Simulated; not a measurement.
Consider the following.

End structure of the (100) surface of rock-salt TiC, Hf on all Ti sites of the top plane (bottom of the slab: a bare face, its two planes held):

```
CELL_PARAMETERS angstrom
      3.06391     0.00000     0.00000
      0.00000     3.06391     0.00000
      0.00000     0.00000    27.00000
ATOMIC_POSITIONS crystal
  C  0.00000 0.00000 0.29773
  Ti 0.50000 0.50000 0.29773
  C  0.50000 0.50000 0.37797
  Ti 0.00000 0.00000 0.37797
  C  0.00000 0.00000 0.45769
  Ti 0.50000 0.50000 0.45807
  C  0.50000 0.50000 0.53861
  Ti 0.00000 0.00000 0.53788
  C  0.00000 0.00000 0.61860
  Ti 0.50000 0.50000 0.61703
  C  0.50000 0.50000 0.70602
  Hf 0.00000 0.00000 0.70095
```

Set-up: 12 atoms, 10.9 Å thick at the start with caps and adatoms (thin: gaps and levels are the slab's own); mesh 12x12x1; 0.1 eV smearing; dipole correction on; 4 atoms held, the rest relaxed; start symmetry kept, larger cells not searched; no spin, no spin-orbit, no U. In PBE it is, or lies within 0.01 eV a 1x1 cell of, the lowest of the 2 structures of its composition computed so far; subsurface sites and larger cells were not tried.

Question: What is the computed work function of the top face (unnamed code with PBE)?

Answer: 4.03 eV
